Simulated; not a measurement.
rock-salt NaCl, cell Na32Cl32, at 300 K and a fixed volume of 23.12 Å³/atom (total pressure 0.9 GPa in the classical run, on this k-sampling). Method: PBE (plane waves, PAW). k-points: Γ only. The nuclei were sampled twice by Langevin dynamics: as classical particles (2.8 ps), and as quantum particles by path-integral MD with a ring of 4 beads (1.8 ps). The classical run's thermal shifts were scaled from its mean of 307 K to the target. The quantum run's were not scaled, though its ring centres averaged 308 ± 4 K, so part of the small differences between the runs comes from temperature and short sampling. k_BT = 25.9 meV.

With classical nuclei:

| Item | Result |
|---|---|
| kinetic energy of the nuclei (meV/atom) | 39 |
| potential energy above the static lattice (meV/atom) | 38 ± 1 |
| pressure above the static lattice's (GPa) | 0.87 ± 0.02 |
| U_iso of Cl (mean-square displacement along one axis) | 0.016 Å² |
| U_iso of Na (mean-square displacement along one axis) | 0.020 Å² |
| Cl-Na bond: mean and spread (Å) | 2.860, 0.156 |
| shift of the gap at the cell's Γ point from the static lattice (meV) | -280 |

Question: What do these quantities become with quantum nuclei?

Answer: 
kinetic energy of the nuclei (meV/atom): 40
potential energy above the static lattice (meV/atom): 40 ± 1
pressure above the static lattice's (GPa): 0.93 ± 0.01
U_iso of Cl (mean-square displacement along one axis): 0.016 Å²
U_iso of Na (mean-square displacement along one axis): 0.020 Å²
Cl-Na bond: mean and spread (Å): 2.860, 0.160
shift of the gap at the cell's Γ point from the static lattice (meV): -300
